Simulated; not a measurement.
Pressure series in Cs2AgBiBr6

Take Cs2AgBiBr6 (space group Fm-3m, No. 225) as the base.

```
Cs2AgBiBr6
1.0
    0.00000     5.73955     5.73955
    5.73955     0.00000     5.73955
    5.73955     5.73955     0.00000
Bi Ag Cs Br
1 1 2 6
Cartesian
  0.00000   0.00000   0.00000
  5.73955   5.73955   5.73955
  2.86978   2.86978   2.86978
  8.60933   8.60933   8.60933
  5.73955   2.88521   5.73955
  8.59389   5.73955   5.73955
  5.73955   8.59389   5.73955
  2.88521   5.73955   5.73955
  5.73955   5.73955   2.88521
  5.73955   5.73955   8.59389
```

Cell and atoms are relaxed at each pressure.

Computed with PBE (plane waves to 420 eV, PAW, without spin-orbit coupling).

```json
[
 {"P (GPa)": "-2.02", "V (Å³/atom)": "44.442"},
 {"P (GPa)": "-1.01", "V (Å³/atom)": "40.091"},
 {"P (GPa)": "0.30", "V (Å³/atom)": "37.270"},
 {"P (GPa)": "0.70", "V (Å³/atom)": "36.639"},
 {"P (GPa)": "1.50", "V (Å³/atom)": "35.557"},
 {"P (GPa)": "3.00", "V (Å³/atom)": "33.953"},
 {"P (GPa)": "4.98", "V (Å³/atom)": "32.333"},
 {"P (GPa)": "7.50", "V (Å³/atom)": "30.767"},
 {"P (GPa)": "10.00", "V (Å³/atom)": "29.540"}
]
```

Fit a third-order Birch–Murnaghan equation of state.

Least squares on P(V) = (3B₀/2)[(V₀/V)^(7/3) − (V₀/V)^(5/3)]·[1 + (3/4)(B₀′ − 4)((V₀/V)^(2/3) − 1)] gives V₀ = 37.85 Å³/atom, B₀ = 20 GPa and B₀′ = 5.6.

Between the base and pressure 1.5 GPa the gap moves from 1.33 eV to 1.22 eV, a mean slope of -69 meV/GPa.

With Bi present, leaving out spin-orbit coupling can change the band edges. Load acts through the strain it causes; cell and atoms are relaxed under it. Whether these cells are dynamically stable was not tested. Competing high-pressure phases were not computed.

The program is an electronic-structure code.
